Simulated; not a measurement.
TiC, point defects

Start from an 8-atom supercell of TiC in the rock salt structure (space group Fm-3m, No. 225; a = 4.3285 Å) at its relaxed geometry.

One neutral defect a cell, atoms relaxed at fixed cell.

Computed with r2SCAN (PAW, no SOC), earlier PAW set.

```csv
change,largest displacement of a host atom from its site in the perfect cell,pressure
perfect supercell,–,0.0 GPa
Ti vacancy,0.01 Å,(withheld)
Cr on a Ti site,0.00 Å,-7.4 GPa
C vacancy,0.00 Å,-3.7 GPa
H interstitial (started 1.69 Å from the nearest host atom),0.06 Å,8.4 GPa
"C interstitial (started 1.69 Å from the nearest host atom), symmetric start",0.26 Å,23.4 GPa
```

Problem. What belongs in the blank?

Solution. 
- Ti vacancy, pressure: -5.5 GPa

In so small a cell the defect repeats every few ångströms: this is an ordered compound, not a dilute defect. Around the vacancies and the Cr atom, every host atom lies midway between two images of the defect, so symmetry holds it in place: the displacements near zero come from the cell and don't show how far neighbours of a dilute defect would move. Defects with a symmetric start kept the site's symmetry and may sit on a saddle; the others started slightly shaken. Spin-polarised in the final run: Cr on a Ti site; the other runs are not.
